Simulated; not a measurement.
Response to strain in CsPbBr3

Start from CsPbBr3 in the cubic perovskite structure (space group Pm-3m, No. 221).

```
CsPbBr3
1.0
    5.87207     0.00000     0.00000
    0.00000     5.87207     0.00000
    0.00000     0.00000     5.87207
Cs Pb Br
1 1 3
Direct
  0.00000   0.00000   0.00000
  0.50000   0.50000   0.50000
  0.50000   0.00000   0.50000
  0.00000   0.50000   0.50000
  0.50000   0.50000   0.00000
```

Cartesian axes are those of the cell as printed.

Strains are applied to the cell and any free atomic positions relax; under biaxial strain the out-of-plane vector relaxes too.

Computed with an electronic-structure code, PBEsol, PAW, cutoff 420 eV, no SOC.

| case | shortest interatomic distance | out-of-plane strain |
|---|---|---|
| base | 2.936 Å | – |
| biaxial strain −2.50 %, plane normal [111], relaxed out of plane | ? | +3.61 % |
| biaxial strain −2.00 %, plane normal [111], relaxed out of plane | 2.926 Å | +2.87 % |
| biaxial strain −1.50 %, plane normal [111], relaxed out of plane | 2.928 Å | +2.12 % |
| biaxial strain −1.00 %, plane normal [111], relaxed out of plane | 2.930 Å | +1.41 % |
| biaxial strain −0.50 %, plane normal [111], relaxed out of plane | ? | ? |

Question: Fill in the withheld entries from the trend.

Answer: 
- biaxial strain −2.50 %, plane normal [111], relaxed out of plane, shortest interatomic distance: 2.924 Å
- biaxial strain −0.50 %, plane normal [111], relaxed out of plane, shortest interatomic distance: 2.933 Å
- biaxial strain −0.50 %, plane normal [111], relaxed out of plane, out-of-plane strain: +0.70 %

Whether these cells are dynamically stable was not tested. Many cubic perovskites are stable only at high temperature; tilts and polar distortions were not tested. This is not the structure that CsPbBr3 has at room temperature and ambient pressure.
